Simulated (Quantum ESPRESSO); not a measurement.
A working Quantum ESPRESSO input for SiC (P1, 2 atoms in the cell) (DFT, PBE, plane waves, GBRV 1.5 ultrasoft (PBE) pseudopotentials):

```fortran
&control
   calculation = 'scf'
   prefix = 'pwscf'
   outdir = './tmp/'
   pseudo_dir = './'
   tprnfor = .true.
   tstress = .true.
/
&system
   ibrav = 0
   nat = 2
   ntyp = 2
   ecutwfc = 40
   ecutrho = 200
   occupations = 'smearing'
   smearing = 'gauss'
   degauss = 0.000734986
/
&electrons
   conv_thr = 1.0d-9
   mixing_beta = 0.5
/
ATOMIC_SPECIES
Si    28.0850  si_pbe_v1.uspp.F.UPF
C     12.0110  c_pbe_v1.2.uspp.F.UPF
CELL_PARAMETERS angstrom
   0.0000000000     2.1769950000     2.1769950000
   2.1769950000     0.0000000000     2.1769950000
   2.1769950000     2.1769950000     0.0000000000
ATOMIC_POSITIONS angstrom
Si    1.1075832152    1.0904197866    1.0940706072
C    -0.0190857152   -0.0019222866   -0.0055731072
K_POINTS automatic
13 13 13  0 0 0
```

The run converged in 9 iterations: free energy E − TS -287.2953 eV; top of the valence band (on the code's own zero) 9.68 eV; gap on the k-point mesh 1.24 eV; pressure 3.79 GPa; largest force (vector length) 0.765 eV/Å. Each of these slips is then made, one at a time:

(1)
```diff
-   ecutrho = 200
```

(2)
```diff
-   pseudo_dir = './'
+   pseudo_dir = './pseudo'
```

Problem. How does each altered input end?

Solution. 
(1) The density cutoff falls back to its default, four times ecutwfc, which is lower than the value set before but does no visible harm here. The run converged in 9 iterations, and against the sound input the free energy is nearly the same (within 1 meV/atom), the pressure stays at 3.79 GPa, the largest force stays at 0.765 eV/Å and the gap on the mesh stays at 1.242 eV.

(2) A wrong folder for the potentials. The program stopped before any SCF iteration.
```
Error in routine readpp (1):
file ./pseudo/si_pbe_v1.uspp.F.UPF not found
```

The starting cell comes from a database of computed structures (which also holds hypothetical and non-ambient phases and stackings), without a prior relaxation at this level. Its atoms were displaced at random from the sites of space group no. 216. In the base run, with a pressure of about 4 GPa the cell is away from its equilibrium volume at this level.

Left out of this page: 3 runs of the series outside the window shown, repeating another row's setting, or not comparable.
